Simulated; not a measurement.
Troubleshooting the program: a failed run on BaIn9Ir2 (P6/mmm, 12 atoms in the cell). The aim is a self-consistent single point with DFT, PBEsol, plane waves, default PAW files made with PBE.

Cell that was meant: a = 8.8548 Å, b = 8.8548 Å, c = 4.2696 Å, α = 90.00°, β = 90.00°, γ = 120.00°.

Part of the input:

Input:
```yaml
  pseudopotentials: { kind: paw }
scf:
  occupations: { method: gaussian, width: 0.05 }
  max_iter: 2
output:
  forces: true
  eigenvalues: true
```

Output, abridged:

```
SCF iter   1: F=—  HF=-79192.795854 eV  |F-HF|=—  |Δ(HF+E_count)|=         —  Δρ=6.94e-3  dr2=2.68e-1  ethr=1.77e-3  ⟨swp⟩=7.8  Hψ=13130  notcnv=0
all-band conjugate gradients solve this SCF's bands
preconditioner: auto → Kerker (q_TF=auto, 2.474 Å⁻¹)
SCF iter   2: F=—  HF=-79192.763547 eV  |F-HF|=—  |Δ(HF+E_count)|=   3.23e-2  Δρ=3.33e-3  dr2=9.23e-2  ethr=1.67e-4  ⟨swp⟩=6.4  Hψ=7111  notcnv=0
preconditioner: auto → Resta (q_TF=auto, 2.474 Å⁻¹)
Error: did not converge after 2 iterations: dr2 = 9.23e-2 (threshold 1.00e-7), under the density mixer `msr1`, which `scf.mixing.algorithm: auto` chose by the deck's other keys (type `scf.mixing.algorithm: msr1` to keep it); raise `scf.max_iter`, which need not help a stalled SCF, or adjust the mixing (`scf.mixing`) or, under a smearing, its width (`scf.occupations.width`, in either direction: another width is another result); this SCF holds its density and magnetisation to the symmetry operations that it keeps, and cannot end on a state that breaks one of them: if the state sought breaks one, re-run with `crystal.symmetry.detect: false`, without `crystal.symmetry.time_reversal: [...]
```

Problem. What caused this, and what should be changed?

Solution. The fault is an iteration limit that is too low. The loop is cut before its threshold is met, so whatever is printed at the end is not self-consistent. To fix it, raise the limit, or leave it to the default. The run ended unconverged after 2 iterations.

The sound input it was made from differs as follows (other fixes are possible):
```diff
-  max_iter: 2
```

With that input, the run converged in 7 iterations: free energy E − TS (on the zero of these files) -79192.7462 eV; Fermi level (on the code's own zero) 12.31 eV; pressure 0.62 GPa; largest force (vector length) 0.078 eV/Å (DFT, PBEsol, plane waves, default PAW files made with PBE).

On the sound input: the starting cell comes from a database of published, mostly measured structures (it also holds non-ambient and calculated ones), without a prior relaxation at this level. Spin polarisation is off. The program's pressure includes its estimate of the finite-basis (Pulay) stress.
